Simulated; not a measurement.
The reference is BeSe in the zinc blende structure (space group F-43m, No. 216; a = 5.129 Å).

Structures relaxed with the program, PBEsol, PAW, cutoff 420 eV, spin-orbit coupling left out.

Base:

Simulated powder pattern, Cu Kα1, λ = 1.54056 Å (kinematic, ideal powder, no thermal factors, no anomalous dispersion; the 8 strongest lines at most, above 2 %, up to 2θ = 90°):

```csv
2θ (°),I/Imax (%),hkl
30.16,100,(111)
34.96,42,(200)
50.27,40,(220)
59.75,41,(311)
62.70,10,(222)
73.85,6.4,(400)
81.78,17,(331)
84.39,13,(420)
```

The change: Te replaces 75.0 % of the Se, ordered in a cell of 8 atoms (starting symmetry Amm2) and fully relaxed.

Starting cell:

```yaml
crystal:
  lattice:
    - [0.00000, -2.74652, -2.74652]
    - [-5.49305, 2.74652, -2.74652]
    - [5.49305, 2.74652, -2.74652]
  atoms:
    - { symbol: Se, position: [0.50000, 0.62500, 0.37500] }
    - { symbol: Te, position: [0.00000, 0.62500, 0.87500] }
    - { symbol: Te, position: [0.00000, 0.12500, 0.37500] }
    - { symbol: Te, position: [0.50000, 0.12500, 0.87500] }
    - { symbol: Be, position: [0.00000, 0.00000, 0.00000] }
    - { symbol: Be, position: [0.50000, 0.00000, 0.50000] }
    - { symbol: Be, position: [0.50000, 0.50000, 0.00000] }
    - { symbol: Be, position: [0.00000, 0.50000, 0.50000] }
```

Task: Where do the lines fall after the change?

Result: 
Simulated powder pattern, Cu Kα1, λ = 1.54056 Å (kinematic, ideal powder, no thermal factors, no anomalous dispersion; the 8 strongest lines at most, above 2 %, up to 2θ = 90°):

```tsv
2θ (°)	d (Å)	I/Imax (%)	hkl
28.12	3.171	100	(102)
32.58	2.746	30	(120)
32.60	2.745	15	(004)
46.75	1.942	40	(200)
55.44	1.656	29	(142)
55.47	1.655	15	(026)
58.14	1.585	11	(044)
75.39	1.260	15	(226)
```

The indices refer to each structure's own conventional cell; one index is shown for lines that coincide. The space group is now Amm2 (No. 38).

These are small ordered cells, not random alloys; other orderings at the same x differ. Whether these cells are dynamically stable was not tested.
